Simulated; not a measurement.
## L1₀ (CuAu-type) FePd: properties by level of theory

```csv
level (code),lattice parameter a (Å),c axis length (Å),magnetic moment (μB)
LDA,2.635,3.672,?
B3LYP (VWN-RPA form),?,3.796,3.40
PBE0,2.753,3.738,3.50
```

Question: Fill in the missing entries.

Answer: 
- LDA, magnetic moment (μB): 2.80
- B3LYP (VWN-RPA form), lattice parameter a (Å): 2.782

The program's density-functional and Hartree–Fock values are scalar-relativistic unless marked +SOC, with PAW data made under PBE.

Spin-polarised runs: LDA (parallel moments), B3LYP (VWN-RPA form) (parallel moments), PBE0 (parallel moments).

Static lattice: no zero-point or thermal effects.
